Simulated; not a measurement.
Start from Si$_{3}$N$_{4}$ (space group I-43d, No. 220; a = 6.455 Å), a hypothetical cubic polymorph with fourfold-coordinated Si, not the known α, β or γ (spinel) phase. Axes: x, y, z lie along the cube axes.

Calculations: PBEsol/PAW, no spin-orbit coupling.

The change: compressive biaxial strain of 1.87 % in the plane normal to [111], as in epitaxy on a mismatched substrate; the out-of-plane cell vector and the atoms relax.

What does the calculation give for the ratio −ε⊥/ε∥ after the change?

The ratio −ε⊥/ε∥ comes out as 0.48.

What happens to the in-plane stress?

The mean in-plane stress (compression positive) is +11.9 GPa.

No phonon test of stability was made.
